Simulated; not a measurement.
## Effect of biaxial strain −3.00 %, plane normal [001], relaxed out of plane on Pd

The reference is Pd in the fcc (Cu type) structure (space group Fm-3m, No. 225; a = 3.945 Å; relaxed with 0.1 eV smearing). Axes: x, y, z lie along the cube axes.

It is then changed as follows: biaxial strain −3.00 %, plane normal [001], relaxed out of plane (Cartesian); in-plane vectors clamped, the third vector and the atoms free.

All numbers come from PBE (plane waves to 420 eV, PAW, without spin-orbit coupling). Γ-centred 29×29×29 mesh, Fermi–Dirac width 0.1 eV.

| quantity | base | changed | shift |
|---|---|---|---|
| space group | Fm-3m (No. 225) | I4/mmm (No. 139) | – |
| shortest interatomic distance | 2.790 Å | 2.706 Å | -0.084 Å |
| energy relative to the base (free energy F) | 0 meV/atom | +14 meV/atom | +14 meV/atom |
| band gap | zero | zero | – |
| out-of-plane strain | – | +4.38 % | – |
| ratio −ε⊥/ε∥ | – | 1.46 | – |
| mean in-plane stress (compression positive) | – | +5.3 GPa | – |

Stability against distortions was not tested. The final runs are not spin-polarised.

The program is an electronic-structure code.
